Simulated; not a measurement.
The parent structure is SnTe in the rock salt structure (space group Fm-3m, No. 225; a = 6.370 Å).

All numbers come from r2SCAN (plane waves to 500 eV, PAW, scalar-relativistic without spin-orbit coupling).

One change was made to it. Results:

```json
[
 {"quantity": "lattice parameter a", "base": "6.370 Å", "after": "5.801 Å"},
 {"quantity": "band gap", "base": "0.13 eV", "after": "zero"}
]
```

Q: Which of these changes matches the shifts?
A. pressure −2 GPa
B. pressure 22.5 GPa
C. pressure −1 GPa
D. pressure 9 GPa
E. pressure 0.9 GPa

A: B, pressure 22.5 GPa. For comparison, the lattice parameter a in the other runs: pressure 0.9 GPa gives 6.329 Å; pressure −2 GPa gives 6.479 Å; pressure −1 GPa gives 6.421 Å; pressure 9 GPa gives 6.063 Å.

With Te present, leaving out spin-orbit coupling can change the band edges. Load acts through the strain it causes; cell and atoms are relaxed under it. Whether these cells are dynamically stable was not tested. Competing high-pressure phases were not computed. The final runs are not spin-polarised. The zero or small gap of SnTe may open or grow at a better level of theory.

The program is an electronic-structure code.
